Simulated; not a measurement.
Consider Cu₃Au in the Cu3Au type structure (space group Pm-3m, No. 221; a = 3.7346 Å; relaxed with 0.1 eV smearing). Axes: x, y, z lie along the cube axes.

The values are results of r2SCAN (PAW, spin-orbit coupling left out), not measurements.

A first run, uniaxial strain ε_xx = −1.26 %, gives secant values C11 ≈ 210 GPa and C12 ≈ 150 GPa from its stress. A second run applies isotropic strain +2.41 %.

### Question
What does linear elasticity predict for the bulk modulus −ΔP/(ΔV/V₀) in the second run, and what does the run give?

### Answer
Linear elasticity: (C11 + 2 C12)/3 = 170 GPa. The run gives 130 GPa; any difference comes from nonlinear terms at these strains and numerical noise.

Stability against distortions was not tested. All final runs are without spin polarisation.
